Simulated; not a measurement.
Input and output of a self-consistent single point for Ti3SiC2 (P6_3/mmc, 12 atoms in the cell) (unnamed code).

Method: LDA (PW92), PAW files made with PBE (plane waves; the unnamed code).

```
Ti3SiC2
1.0
    3.13275     0.00000     0.00000
   -1.56638     2.71304     0.00000
    0.00000     0.00000    18.05735
Ti Si C
6 2 4
Cartesian
  1.56638   0.90435   6.58949
  0.00000   1.80870  11.46786
  0.00000   1.80870  15.61817
  1.56638   0.90435   2.43919
  0.00000   0.00000   9.02868
  0.00000   0.00000   0.00000
  0.00000   0.00000  13.54301
  0.00000   0.00000   4.51434
  0.00000   1.80870   7.71970
  1.56638   0.90435  10.33765
  1.56638   0.90435  16.74838
  0.00000   1.80870   1.30898
```

Reference input (self-consistent single point, DFT, LDA (PW92), plane waves, PAW files made with PBE): kpoints.mp_grid.grid = 13 13 2; hamiltonian.xc = lda; hamiltonian.pseudopotentials = {kind: paw} (the program's default PAW files); scf.occupations.method = methfessel_paxton; scf.occupations.width = 0.05 eV. This run's input differs from it in these lines:

```diff
@@ -30,3 +30,3 @@
     method: methfessel_paxton
-    width: 0.05 eV
+    width: 0.8 eV
 output:
```

Output (repeated stretches shortened):

```
SCF iter   1: F=—  HF=-16905.924355 eV  |F-HF|=—  |Δ(HF+E_count)|=         —  Δρ=9.79e-2  dr2=2.15e1  ethr=3.10e-3  ⟨swp⟩=5.0  Hψ=9221  notcnv=0
all-band conjugate gradients solve this SCF's bands
preconditioner: auto → Kerker (q_TF=auto, 2.523 Å⁻¹)
SCF iter   2: F=—  HF=-16902.283083 eV  |F-HF|=—  |Δ(HF+E_count)|=    3.64e0  S|Δr|=    0.00e0  Δρ=4.10e-2  dr2=4.23e0  ethr=3.10e-3  ⟨swp⟩=2.0  Hψ=5166  notcnv=0
   [... lines left out ...]
SCF iter   7: F=—  HF=-16901.370327 eV  |F-HF|=—  |Δ(HF+E_count)|=   2.58e-5  S|Δr|=    0.00e0  Δρ=6.72e-5  dr2=1.66e-5  ethr=2.62e-7  ⟨swp⟩=1.3  Hψ=2956  notcnv=0
SCF iter   8: F=—  HF=-16901.370144 eV  |F-HF|=—  |Δ(HF+E_count)|=   1.83e-4  S|Δr|=    0.00e0  Δρ=1.11e-5  dr2=3.25e-7  ethr=1.72e-8  ⟨swp⟩=2.0  Hψ=3908  notcnv=0
SCF iter   9: F=-16901.370144 eV  HF=-16901.370144 eV  |F-HF|=1.04e-8  |Δ(HF+E_count)|=   6.93e-8  S|Δr|=    0.00e0  Δρ=2.97e-6  dr2=1.70e-8  ethr=1.04e-10  ⟨swp⟩=6.7  Hψ=10293  notcnv=0
SCF 1 converged in 9 iterations: F = -16901.370144 eV  dr2 = 1.70e-8
Stability not checked (fill_not_monotonic)
Free energy (F): -16901.370144 eV
Internal energy: -16901.593483 eV  (E = F + TS)
E sigma→0 (E₀):  -16901.425979 eV
Entropy (-TS):   0.223339 eV (18.612 meV/atom)
Fermi energy:    12.355358 eV
--- Forces (eV/Å), atoms counted from 1 ---
  atom   1  Ti    -0.00000000     0.00000000     0.71734172
  atom   2  Ti     0.00000000    -0.00000000    -0.71734172
  atom   3  Ti    -0.00000000    -0.00000000     0.71734172
  atom   4  Ti     0.00000000     0.00000000    -0.71734172
   [... lines left out ...]
  atom  12  C      0.00000000    -0.00000000     0.11699548
--- Stress (GPa, compression-positive) ---
      -19.514170      -0.000000      -0.000000
        0.000000     -19.514170       0.000000
       -0.000000       0.000000     -20.301769
  P = ⅓ Tr σ = -19.7767 GPa (-197.767 kbar)
  The stress holds the Pulay correction. Without it, at fixed plane waves, as pw.x and ABINIT print it: P = -19.9070 GPa
```

The run converged in 9 iterations. Against the reference run the free energy goes up by 1.3 meV/atom, the pressure goes from -19.49 to -19.78 GPa and the largest force goes from 0.786 to 0.717 eV/Å.

The starting cell comes from a database of computed structures (which also holds hypothetical and non-ambient phases and stackings), without a prior relaxation at this level. Its lattice was rescaled by a random factor within 2.5 % of one. Spin polarisation is off. With a pressure of about -20 GPa the cell is away from its equilibrium volume at this level. The unnamed code's pressure includes its estimate of the finite-basis (Pulay) stress.

Keys are those of the unnamed code.
